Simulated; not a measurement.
Starting geometry of a relaxation of a model of amorphous Ti10Al12O38, as a machine-learned potential (CHGNet) and a short ab initio anneal left it, thermal displacements included (the thermostat lags, so the frame can be far hotter than the set 300 K). It is a model cell: composition and starting density were chosen by hand, and all elements were melted together.

```
CELL_PARAMETERS angstrom
      9.09797     0.00000     0.00000
      0.00000     9.09797     0.00000
      0.00000     0.00000     9.09797
ATOMIC_POSITIONS crystal
  Ti 0.97348 0.19440 0.66050
  Ti 0.32133 0.33892 0.58535
  Ti 0.90602 0.72882 0.36708
  Ti 0.77980 0.97192 0.19936
  Ti 0.13284 0.13073 0.15531
  Ti 0.35095 0.33538 0.99074
  Ti 0.69548 0.42668 0.48413
  Ti 0.44909 0.82022 0.64230
  Ti 0.67852 0.48622 0.08936
  Ti 0.49141 0.98459 0.02156
  Al 0.35503 0.70646 0.92578
  Al 0.95750 0.49461 0.62208
  Al 0.52747 0.21101 0.28840
  Al 0.19119 0.69042 0.51025
  Al 0.97462 0.32759 0.96465
  Al 0.28350 0.82362 0.28635
  Al 0.80510 0.99829 0.83952
  Al 0.04965 0.80550 0.99891
  Al 0.69088 0.01468 0.54252
  Al 0.28378 0.04571 0.50474
  Al 0.58391 0.27470 0.77848
  Al 0.77477 0.69018 0.79138
  O  0.78611 0.57934 0.36060
  O  0.23678 0.99476 0.31686
  O  0.65938 0.10116 0.73716
  O  0.69964 0.97650 0.99493
  O  0.68300 0.64011 0.96437
  O  0.38043 0.83190 0.09907
  O  0.53537 0.41112 0.61398
  O  0.36076 0.23630 0.40285
  O  0.39177 0.28611 0.80564
  O  0.16261 0.30871 0.03210
  O  0.67264 0.84088 0.66455
  O  0.16938 0.18703 0.60040
  O  0.94214 0.10498 0.21638
  O  0.16584 0.67541 0.96981
  O  0.41420 0.65817 0.74362
  O  0.38082 0.52247 0.04408
  O  0.93786 0.14110 0.87304
  O  0.61190 0.34207 0.95717
  O  0.46737 0.02987 0.56537
  O  0.20093 0.48188 0.57558
  O  0.65072 0.19532 0.45023
  O  0.87752 0.43983 0.08090
  O  0.76193 0.90048 0.38996
  O  0.88828 0.02552 0.61441
  O  0.14393 0.98416 0.02079
  O  0.91237 0.32767 0.52406
  O  0.99637 0.67444 0.53364
  O  0.12388 0.71322 0.32376
  O  0.22976 0.87851 0.58811
  O  0.59795 0.39209 0.26793
  O  0.58514 0.03661 0.22379
  O  0.45604 0.91526 0.84576
  O  0.38359 0.74118 0.43911
  O  0.91175 0.80318 0.83491
  O  0.39872 0.17397 0.11296
  O  0.90733 0.81097 0.13856
  O  0.77398 0.54395 0.65977
  O  0.99608 0.40427 0.79241
```

Calculation: PBE, scalar-relativistic without spin-orbit coupling (plane waves to 420 eV, PAW). Sampling: the zone centre alone; Fermi-Dirac width 0.02 eV; no spin polarisation. The cell is held.

Bonds are counted up to Ti-Ti 3.12 Å, Ti-Al 2.89 Å, Ti-O 2.30 Å, Al-Al 2.66 Å, Al-O 2.34 Å, O-O 1.58 Å. Two cations that share two anions don't count as bonded, nor two that share one unless they lie closer than Ti-Ti 3.04 Å, Ti-Al 2.81 Å, Al-Al 2.59 Å.

What does the relaxation do?

The energy falls by 151 meV/atom in 16 steps, and the largest force component goes from 3.97 to 0.005 eV/Å. The calculation finished and met its thresholds. Stress components of up to 2.6 GPa stay. Mean coordination at one set of cut-offs (metal atoms count anions alone where O, N, F or Cl are present): Ti 4.90 to 4.80, Al 4.67 to 4.67, O 2.76 to 2.74.

Which 6 atoms move most, and how (Å, apart from the cell's own change and a common shift)?


| atom | dx | dy | dz |
|---|---|---|---|
| O54 | -0.42 | 0.73 | 0.13 |
| Ti8 | -0.21 | 0.44 | 0.56 |
| Al21 | 0.26 | 0.62 | -0.29 |
| Ti7 | 0.18 | -0.42 | -0.55 |
| O59 | -0.16 | -0.07 | 0.69 |
| O43 | 0.39 | -0.25 | -0.41 |
